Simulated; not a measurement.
```
CELL_PARAMETERS angstrom
      3.87812     0.00000     0.00000
      0.00000     3.87812     0.00000
      0.00000     0.00000    50.57464
ATOMIC_POSITIONS crystal
  Ba 0.00000 0.00000 0.00123
  O  0.50000 0.50000 0.99077
  Ba 0.50000 0.50000 0.06091
  O  0.00000 0.00000 0.05792
  Ba 0.00000 0.00000 0.11600
  O  0.50000 0.50000 0.11258
  Ba 0.50000 0.50000 0.17153
  O  0.00000 0.00000 0.16999
  Ba 0.00000 0.00000 0.22628
  O  0.50000 0.50000 0.22628
  Ba 0.50000 0.50000 0.28102
  O  0.00000 0.00000 0.28256
  Ba 0.00000 0.00000 0.33655
  O  0.50000 0.50000 0.33997
  Ba 0.50000 0.50000 0.39164
  O  0.00000 0.00000 0.39463
  Ba 0.00000 0.00000 0.45132
  O  0.50000 0.50000 0.46178
  Sc 0.50000 0.50000 0.50314
  As 0.00000 0.00000 0.51089
  Sc 0.00000 0.00000 0.56398
  As 0.50000 0.50000 0.56261
  Sc 0.50000 0.50000 0.61713
  As 0.00000 0.00000 0.61819
  Sc 0.00000 0.00000 0.67206
  As 0.50000 0.50000 0.67196
  Sc 0.50000 0.50000 0.72628
  As 0.00000 0.00000 0.72628
  Sc 0.00000 0.00000 0.78049
  As 0.50000 0.50000 0.78060
  Sc 0.50000 0.50000 0.83542
  As 0.00000 0.00000 0.83436
  Sc 0.00000 0.00000 0.88858
  As 0.50000 0.50000 0.88994
  Sc 0.50000 0.50000 0.94941
  As 0.00000 0.00000 0.94166
```

Method: PBE (plane waves to 420 eV, PAW). Spin–orbit coupling is left out. Its k-point mesh 10×10×1, Fermi–Dirac width 0.05 eV.

**Question.** This cell holds two materials in layers. Name them, and give its gap.

**Answer.** A (001) superlattice of 9 layers of BaO and 9 of ScAs (both in the rock salt type), in-plane lattice that of ScAs; the cell holds Ba9O9Sc9As9.
- strain of bulk BaO held on this lattice = compressed in plane, stretched along the normal
- PBE gap of the superlattice by band count = none or nearly none, so that it is metallic at this level
- band offsets = not given, since the middle of a layer isn't like its bulk (the averaged potential bends, or planes rumple or pair)
